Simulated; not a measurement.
A geometry from early in the relaxation of the (10-12) surface of WC-type WN in its 1x1 cell (cut with top plane N, bottom plane W), outermost plane spacing 0.84 Å in the ideal cut (one of several cuts of this face).

```
CELL_PARAMETERS angstrom
      2.86804     0.00000     0.00000
      0.00000     5.75347     0.00000
      0.00000     0.00000    27.00000
ATOMIC_POSITIONS crystal
  W  0.00000 0.12726 0.29889
  N  0.50000 0.37877 0.32983
  W  0.50000 0.75453 0.34530
  N  0.00000 0.00603 0.37624
  W  0.00000 0.38179 0.39171
  N  0.50000 0.63330 0.42265
  W  0.50000 0.00905 0.43812
  N  0.00000 0.26056 0.46906
  W  0.00000 0.63632 0.48453
  N  0.50000 0.88782 0.51547
  W  0.50000 0.26358 0.53094
  N  0.00000 0.51509 0.56188
  W  0.00000 0.89084 0.57735
  N  0.50000 0.14235 0.60829
  W  0.50000 0.51810 0.62376
  N  0.00000 0.76961 0.65470
  W  0.00000 0.14537 0.67017
  N  0.50000 0.39688 0.70111
```

Set-up: 18 atoms, N9W9, 10.9 Å thick at the start; mesh 13x7x1; 0.1 eV smearing; dipole correction on; one frame; held to the start's symmetry, so lower structures may exist; no spin, no spin-orbit, no U.

### Question
Which of the free atoms feel forces over three tenths of the largest in PBE, and what are they?

### Answer


```
atom  Fx (eV/Å)     Fy     Fz
----  ---------  -----  -----
N18        0.00  -3.44  -3.60
W15        0.00   1.55   4.03
N16        0.00  -0.22  -2.74
W1         0.00  -0.74   2.60
W17        0.00   2.09   0.34
```
